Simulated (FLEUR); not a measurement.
# Equation of state of zinc-blende GaP (space group 216): energy against volume (FLEUR, PBE)

```
GaP
1.0
    0.00000     2.67655     2.67655
    2.67655     0.00000     2.67655
    2.67655     2.67655     0.00000
Ga P
1 1
Direct
  0.00000   0.00000   0.00000
  0.75000   0.75000   0.75000
```

Method of the run: PBE, all-electron FLAPW (FLEUR), scalar-relativistic valence run with FLEUR. Settings: Kmax = 4.67 1/bohr; GmaxXC = 18.7 1/bohr; xcFunctional = pbe; jspins = 1; l_soc = F; mode = hist; fermiSmearingEnergy = 0.00036749 Htr; mesh (inpgen div1-3) = 10 10 10; inpgen gamma flag = true; Gmax = 18.7 1/bohr; numbands = 0; maxIterBroyd = 15; imix = Anderson; alpha = 0.05; precondParam = 0; minDistance = 1e-05 me/bohr^3. The cell above is the first row's. The rows scale it uniformly. In all rows fractional positions and the k mesh are held. E is the free energy at the stated smearing, counted from the lowest row.

| V (Å^3/atom) | E (meV/atom) |
|---|---|
| 19.175 | 41.29 |
| 19.591 | 23.05 |
| 20.008 | 10.48 |
| 20.425 | 2.97 |
| 20.842 | 0.00 |
| 21.259 | 1.12 |
| 21.676 | 5.86 |
| 22.092 | 13.86 |
| 22.509 | ? |

Fit E of the 8 rows that show it with the third-order Birch-Murnaghan form, a cubic in V^(-2/3). With u = V^(-2/3) - 0.133, the rows have u = 0.006586, 0.004603, 0.002685, 0.000832, -0.000960, -0.002692, -0.004369, -0.005988. Least squares gives E = 1.068 + 1735.3·u + 654673·u² + 1373298·u³. Residuals (row less fit): 0.004, -0.010, 0.006, 0.004, -0.004, 0.006, -0.008, 0.004; standard error 0.009 (degrees of freedom: 4). Its minimum lies at u = -0.001331, so V0 = (0.131669)^(-3/2) = 20.93. There d²E/du² = 1298000 and d³E/du³ = 8240000, so B0 = (4/9) × 20.93^(-7/3) × 1298000 × 0.160218 = 76.6 GPa (the last factor turns the table's units into GPa), and B0' = 4 + (2/3) × 0.131669 × (8240000)/1298000 = 4.6.

Estimate the missing E (V = 22.509); what did the run itself give?

u = -0.007562, so E = 1.068 + 1735.3 × (-0.007562) + 654673 × (-0.007562)² + 1373298 × (-0.007562)³ = 24.789 meV/atom. The calculation gives 24.78 meV/atom, 0.009 meV/atom below the prediction (under 0.05 % of the range of E in the table). The row lies outside the fitted rows, so this is an extrapolation. From the scatter of the fitted rows alone, a prediction at this place has a standard error of 0.022 meV/atom, so the miss is 0.4 times that.

Carrying the step between the two nearest rows on in a straight line would have given 21.88, off by 2.90; series whose last step already gives the withheld value aren't shown. The scan was laid around a cell of about the measured size, scaled by a guess for this functional. The runs keep the symmetry of the cell, so they don't test it for distortions. Values depend on the basis (sphere radii, cutoffs, local orbitals), which need not be converged. Cutoffs and mesh are single choices, not tested for convergence of this quantity. Series with a scatter that would blur these digits, or in which a gap closes, are not shown. Nor are scans whose minimum lies at an end fitted in this form.
